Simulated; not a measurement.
Base system: Lu in the hcp (Mg type) structure (space group P6_3/mmc, No. 194; a = 3.506 Å, c = 5.482 Å; relaxed with 0.1 eV smearing). Axes: x lies along a and z along c of the hexagonal cell.

Calculations: plane-wave PAW DFT at the PBE level (unnamed code 420 eV), no SOC.

Now apply this change: uniaxial strain ε_xx = −1.00 %, all other strain components held at zero, atoms relaxed at fixed cell.

Question: Predict the stress tensor and what it implies for the stiffness.

Answer: Stress of the strained cell less that of the base (GPa, compression positive):
```
    0.9     0.0     0.0
    0.0     0.3     0.0
    0.0     0.0     0.2
```

Then −Δσ_ii/ε with ε = -0.0100 gives relaxed-ion elastic constants: C11 ≈ 93 GPa and C12 ≈ 29 GPa.

Whether these cells are dynamically stable was not tested.
